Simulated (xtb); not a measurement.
xtb 6.7.1, GFN1-xTB: Mo(Cl)(NMe2)5 (C[N](C)[Mo]([Cl])([N](C)C)([N](C)C)([N](C)C)[N](C)C), 47 atoms. The geometry is a generated start, not checked to be a minimum at this level.

| Quantity | Value |
|---|---|
| method | GFN1-xTB |
| --acc | 1 (default) |
| --etemp (K) | 300 (default) |
| detailed input (--input) | none: ANC optimiser, Lindh (1995) Hessian, microcycle=20, maxdispl=1.0, hlow=0.01 (default) |
| basis functions | 140 |
| valence electrons | 108 |

Charge 0 and multiplicity 1 are set for this test and not shown to be the ground state.

The structure is relaxed from this start with --opt LEVEL for the levels crude, sloppy, loose, lax, normal, tight, vtight, extreme, once each. Up to the end of the extreme run atoms move by at most 0.24 Å along an axis.

Task: What is the loosest level that ends within 1 meV of the extreme run, and how many cycles does it take?

Result: normal: 27 cycles against 44, ending 0.66 meV above.

| level | cycles | energy above the extreme run (meV) | gradient norm (eV/Å) |
|---|---|---|---|
| crude | 4 | 17 | 0.14 |
| sloppy | 4 | 17 | 0.14 |
| loose | 10 | 5.3 | 0.097 |
| lax | 12 | 3.8 | 0.084 |
| normal | 27 | 0.66 | 0.015 |
| tight | 37 | 0.042 | 0.0062 |
| vtight | 44 | under 0.01 | 0.0015 |
| extreme | 44 | — | 0.0015 |
